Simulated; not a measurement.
```xyz
20
Lattice="3.9775 3.9775 4.2039 -3.9775 3.9775 -4.2039 -3.9775 3.9775 4.2039" Properties=species:S:1:pos:R:3 pbc="T T T"
Nb    -2.0005     5.9544     2.4096
Nb    -1.9770     5.9780    -1.7943
Nb    -1.9770     1.9770    -1.7943
Nb    -5.9780     5.9780    -1.7943
K     -3.9775     3.9775     0.2134
Na    -3.9775     3.9775    -3.6624
K      0.0000     3.9775     0.2272
K     -3.9775     7.9549     0.2272
O     -3.9775     5.9758     2.1408
O      0.0000     1.9705     2.2142
O      0.0000     5.9844     2.2142
O      0.0000     5.9566     6.3447
O     -1.9791     3.9775     2.1408
O     -5.9844     7.9549     2.2142
O     -1.9983     7.9549     6.3447
O     -1.9705     7.9549     2.2142
O     -2.0440     5.9109     4.2424
O     -1.9334     6.0215     0.0385
O     -1.9334     1.9334     0.0385
O     -6.0215     6.0215     0.0385
```

Levels used, each named beside its values: PBE (plane waves to 420 eV, PAW); HSE06 (plane waves to 420 eV, PAW). Geometries and values that name no level are of the first. Scalar-relativistic, without spin–orbit coupling; the runs are not spin-polarised; PBE gaps are too small against experiment. Its k-point mesh 4×4×4, Fermi–Dirac width 0.01 eV. HSE06 ran on meshes of its own (3×3×3); its edges and gaps are taken over the mesh and over extra points off it, mostly where PBE has its edges.

Q: Give the composition and order of this alloy cell, and its volume, bond lengths and gap.

A: A 20-atom cell of (K,Na)NbO3 started in the tetragonal polar perovskite structure, site fractions K 0.750, Na 0.250, short-range order -0.33 in the first shell of the mixed sites (0 is random, a negative value favours unlike neighbours), space group I4mm at the end, an ordered arrangement that its symmetry holds.
```
Property                                                                                                                                                                                                                  Result
----------------------------------------------  --------------------------------------------------------------------------------------------------------------------------------------------------------------------------------
volume per atom                                                                                                                                                                                                         13.30 Å³
K–O bonds                                                                                                                                                                           2.874 Å on average, from 2.753 to 3.027 (36)
K–Nb bonds                                                                                                                                                                          3.512 Å on average, from 3.464 to 3.560 (24)
Nb–O bonds                                                                                                                                                                          2.036 Å on average, from 1.834 to 2.373 (24)
Na–Nb bonds                                                                                                                                                                          3.517 Å on average, from 3.390 to 3.643 (8)
check of the structure type                     not passed: over a tenth of the atoms count other neighbours than the ideal type within 1.2 times their shortest bond (scaled by covalent radii), so no mixing enthalpy is given
PBE gap over the mesh and listed points off it                                                                                                                                                                           1.64 eV
HSE06 gap (3×3×3 mesh)                                                                                                                                                                                                   2.92 eV
```
